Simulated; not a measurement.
Step 2 of the relaxation of Si vacancy + N on the C site in 6H silicon carbide, charge 0: positions (Å) and forces (eV/Å). Method: PBE, PAW (plane waves to 420 eV). Γ-point k-points, spin-polarised from a moment of 1 μB. The relaxation began from the geometry relaxed at the charge before, with small random moves.

```
143
Lattice="9.2849 0.0000 0.0000 0.0000 10.7213 0.0000 0.0000 0.0000 15.1865" Properties=species:S:1:pos:R:3:forces:R:3 pbc="T T T"
Si     0.0017     0.0054     7.5944   -0.0029   -0.0095    0.0950
Si    -0.0060    -0.0401    15.2484    0.0533   -0.0713   -0.3591
Si    -0.0013     1.7811    12.6824   -0.0214   -0.0317   -0.0184
Si    -0.0017     3.5960     5.0826    0.1346   -0.1123   -0.3233
Si     0.0020     3.5751    10.1360   -0.0408    0.0305    0.0091
Si     1.5510     0.8844     5.0695    0.1852    0.1215   -0.2030
Si     1.5456     0.9025    10.1346   -0.0365   -0.0865    0.0140
Si     1.5473     2.6843     7.5977    0.0297    0.0289    0.0270
Si     1.5338     2.6802    15.1998    0.4150    0.1887   -0.2872
Si     1.5384     4.4576     2.5386    0.0907    0.9741    0.4345
Si     1.5422     4.4729    12.6560    0.1161   -0.0084   -0.0555
N     -0.0294    -0.2853     1.8098    0.9502    0.1716    0.1554
C     -0.0023     0.0087     9.5072    0.0992    0.0224   -0.1018
C      0.0036     1.7869     4.6614    0.1730    0.3370   -0.0428
C     -0.0057     1.7646    14.6274    0.0310   -0.2091   -0.2029
C      0.0031     3.5927     6.9787   -0.0530   -0.1038    0.1471
C      0.0024     3.5722    12.0394   -0.1074   -0.0315    0.0270
C      1.5546     0.8894     6.9704    0.0793   -0.0152    0.1574
C      1.5425     0.8942    12.0400    0.0005    0.0880   -0.0423
C      1.7183     2.7995     1.8530    0.1516   -0.8787   -0.0299
C      1.5464     2.6882     9.5086    0.0539    0.0215   -0.0962
C      1.5558     4.4743     4.4442   -0.1740   -0.1670   -0.1573
C      1.5417     4.4783    14.5441    0.0021   -0.1668    0.0787
Si     0.0016     5.3713     7.6024   -0.0355    0.1337    0.0406
Si    -0.0013     5.3668    15.1806   -0.0032   -0.0628   -0.0657
Si    -0.0045     7.1339     2.5278   -0.0322    0.1469    0.0533
Si    -0.0019     7.1527    12.6539    0.0380   -0.0723   -0.0351
Si    -0.0135     8.9225     5.0688    0.2655    0.2973   -0.4184
Si     0.0004     8.9421    10.1273   -0.0083   -0.0472   -0.0501
Si     1.5464     6.2540     5.0624    0.0823    0.1619    0.0284
Si     1.5478     6.2624    10.1273   -0.0019    0.0309   -0.0028
Si     1.5467     8.0485     7.5892    0.0565    0.0170    0.0162
Si     1.5467     8.0451    15.1976   -0.0229   -0.3247   -0.1808
Si     1.5131     9.8005     2.5231   -0.2049    0.1431   -0.5021
Si     1.5428     9.8280    12.6589    0.0444   -0.0503    0.1232
C      0.0083     5.3623     1.8968   -0.2726   -0.3539    0.1275
C      0.0004     5.3685     9.5087    0.0227    0.0241   -0.0225
C     -0.0002     7.1405     4.4320   -0.0337   -0.0369   -0.0236
C     -0.0001     7.1531    14.5468    0.0245    0.0289    0.1096
C      0.0011     8.9378     6.9496   -0.0518    0.0146    0.2356
C      0.0011     8.9360    12.0229   -0.0488    0.0989    0.0456
C      1.5473     6.2617     6.9610    0.0318   -0.0635    0.0368
C      1.5455     6.2604    12.0246    0.0028    0.0378    0.0038
C      1.5420     8.0201     1.9008    0.2704   -0.0857    0.3277
C      1.5487     8.0545     9.4947   -0.0365   -0.0261    0.0204
C      1.5390     9.8361     4.3975   -0.3107   -0.1903    0.3774
C      1.5498     9.8200    14.5726   -0.1831    0.2091   -0.1980
Si     3.1025     0.0044     7.6023   -0.0286    0.0045   -0.0275
Si     3.0954    -0.0188    15.1744   -0.0638    0.3414    0.1614
Si     3.0884     1.7699     2.5584   -0.3431   -0.4928    0.0504
Si     3.0923     1.7920    12.6550    0.0014   -0.0678   -0.0703
Si     3.0999     3.5826     5.0692   -0.0435   -0.0965   -0.0127
Si     3.0953     3.5849    10.1296   -0.0047   -0.0840   -0.0433
Si     4.6412     0.9012     5.0636    0.1498   -0.2075    0.1810
Si     4.6415     0.9047    10.1297    0.0307   -0.1095   -0.0190
Si     4.6452     2.6851     7.5958   -0.0094    0.0607    0.0837
Si     4.6394     2.6796    15.1785   -0.0494   -0.0957   -0.1196
Si     4.6438     4.4631     2.5346   -0.0459    0.1482   -0.0380
Si     4.6428     4.4691    12.6525   -0.0723    0.0286   -0.0594
C      3.0767    -0.0278     1.8991   -0.2868    0.4533    0.0394
C      3.0940     0.0087     9.5065    0.0196    0.0965   -0.0124
C      3.1093     1.7824     4.4493   -0.3406    0.0906   -0.1328
C      3.0935     1.7776    14.5417   -0.1152    0.0510    0.1980
C      3.0972     3.5791     6.9676   -0.0221   -0.0619   -0.0460
C      3.0928     3.5800    12.0216   -0.0167    0.0321    0.1205
C      4.6487     0.8995     6.9671   -0.0878   -0.0673   -0.0747
C      4.6380     0.8959    12.0246    0.0622    0.0955    0.0096
C      4.6369     2.6707     1.8963    0.1251    0.1968   -0.0501
C      4.6412     2.6896     9.5028    0.0252    0.0758   -0.0392
C      4.6456     4.4678     4.4363   -0.0336   -0.0458   -0.0841
C      4.6420     4.4653    14.5469   -0.0296    0.0411    0.1100
Si     3.0972     5.3666     7.5966   -0.0699    0.0674    0.0029
Si     3.0927     5.3620    15.1839    0.0314   -0.0808   -0.0360
Si     3.1015     7.1412     2.5402   -0.1170    0.1701   -0.2079
Si     3.0938     7.1494    12.6549   -0.0275    0.0026    0.0026
Si     3.0917     8.9460     5.0458    0.0593   -0.0782    0.0222
Si     3.0928     8.9460    10.1265    0.0665   -0.1135    0.0249
Si     4.6429     6.2568     5.0609    0.0263    0.0934    0.0122
Si     4.6397     6.2658    10.1224    0.0505   -0.0727    0.0216
Si     4.6427     8.0515     7.5834    0.0334   -0.0362   -0.0012
Si     4.6397     8.0346    15.1875    0.0481    0.0356   -0.0396
Si     4.6322     9.8223     2.5339    0.3181   -0.0477   -0.0102
Si     4.6416     9.8314    12.6548    0.0074   -0.0421   -0.0775
C      3.1089     5.3683     1.8990   -0.0649   -0.1538    0.1818
C      3.0950     5.3703     9.5015   -0.0273    0.0474   -0.0547
C      3.0957     7.1497     4.4323   -0.0311   -0.0218    0.0793
C      3.0933     7.1510    14.5539   -0.0336   -0.0092   -0.0172
C      3.0930     8.9414     6.9500   -0.0261    0.0463   -0.0112
C      3.0937     8.9397    12.0280   -0.0318    0.0230    0.0076
C      4.6417     6.2572     6.9598    0.0143    0.0210   -0.0141
C      4.6381     6.2607    12.0201    0.0618    0.0010    0.0489
C      4.6417     8.0442     1.9037   -0.0235   -0.0580    0.0799
C      4.6427     8.0510     9.4923   -0.0437    0.1078   -0.0047
C      4.6466     9.8340     4.4281   -0.0799   -0.0170    0.0296
C      4.6411     9.8293    14.5525   -0.0004   -0.1687   -0.0426
Si     6.1889     0.0069     7.5996    0.0771   -0.0355    0.0314
Si     6.1747     0.0029    15.1753    0.4320   -0.1722    0.1850
Si     6.2019     1.7548     2.5569    0.1268   -0.0403   -0.0208
Si     6.1893     1.7922    12.6521   -0.0905   -0.0904   -0.0778
Si     6.1881     3.5715     5.0610    0.0777    0.1935    0.1191
Si     6.1887     3.5873    10.1276    0.0148   -0.1401   -0.0045
Si     7.7429     0.8943     5.0457   -0.3868   -0.1906    0.2603
Si     7.7396     0.8984    10.1349   -0.0285    0.0724   -0.0663
Si     7.7392     2.6860     7.6020    0.0217    0.0637   -0.0125
Si     7.7352     2.6721    15.1987   -0.3068    0.4043   -0.4369
Si     7.7318     4.4671     2.5467    0.1632    0.4864   -0.0855
Si     7.7364     4.4753    12.6534    0.0293   -0.0342   -0.0206
C      6.2216    -0.0132     1.9137   -0.3858    0.0875   -0.3837
C      6.1921     0.0108     9.5064   -0.0856   -0.0058   -0.0049
C      6.1796     1.7933     4.4371    0.2607   -0.2365    0.0363
C      6.1832     1.7770    14.5393    0.0556    0.1691    0.0666
C      6.1909     3.5780     6.9637    0.0277   -0.0554   -0.0648
C      6.1877     3.5812    12.0244    0.0684    0.0156    0.0149
C      7.7390     0.8959     6.9847   -0.0895   -0.0513   -0.3390
C      7.7368     0.8973    12.0342    0.0500    0.0410    0.0497
C      7.5449     2.7919     1.8310   -0.0167   -0.2541    0.3405
C      7.7395     2.6912     9.5079   -0.0513   -0.0107    0.0058
C      7.7360     4.4716     4.4389   -0.0078   -0.1226   -0.0168
C      7.7403     4.4792    14.5413    0.0022   -0.2283    0.0901
Si     6.1895     5.3677     7.5915    0.0135    0.0117    0.0588
Si     6.1900     5.3588    15.1847   -0.0216   -0.0575   -0.0453
Si     6.1905     7.1482     2.5296   -0.2971    0.0034    0.1067
Si     6.1879     7.1496    12.6520   -0.0202   -0.0444   -0.0594
Si     6.1997     8.9414     5.0416   -0.1403   -0.0133    0.0667
Si     6.1907     8.9403    10.1261   -0.0339    0.0277   -0.0321
Si     7.7347     6.2557     5.0601   -0.0101    0.0869    0.0398
Si     7.7378     6.2590    10.1268   -0.0205    0.0945   -0.0653
Si     7.7351     8.0488     7.5891    0.0165    0.0050    0.0274
Si     7.7353     8.0306    15.1873   -0.0880   -0.0861   -0.0116
Si     7.7730     9.8228     2.4857   -0.3809   -0.6893    0.5036
Si     7.7370     9.8277    12.6528    0.0343   -0.0377    0.1623
C      6.1728     5.3753     1.9031    0.0800   -0.2174    0.0934
C      6.1896     5.3696     9.4999   -0.0230    0.0891   -0.0582
C      6.1898     7.1488     4.4314   -0.0105   -0.0391   -0.0092
C      6.1831     7.1437    14.5441    0.0664    0.0575    0.0977
C      6.1946     8.9431     6.9472   -0.0336    0.0224    0.0155
C      6.1893     8.9379    12.0233   -0.0041    0.0441    0.0586
C      7.7358     6.2601     6.9588    0.0474   -0.0340    0.0458
C      7.7385     6.2628    12.0184   -0.0554   -0.0023    0.0871
C      7.7188     8.0027     1.9050    0.2361    0.3541   -0.0287
C      7.7364     8.0533     9.4948    0.0467   -0.0526    0.0163
C      7.7448     9.8253     4.4010    0.2206    0.1577   -0.0865
C      7.7422     9.8179    14.5616   -0.2638    0.2273   -0.0416
```

The cell's energy here lies 0.18 eV above the relaxed end, reached after 6 steps.
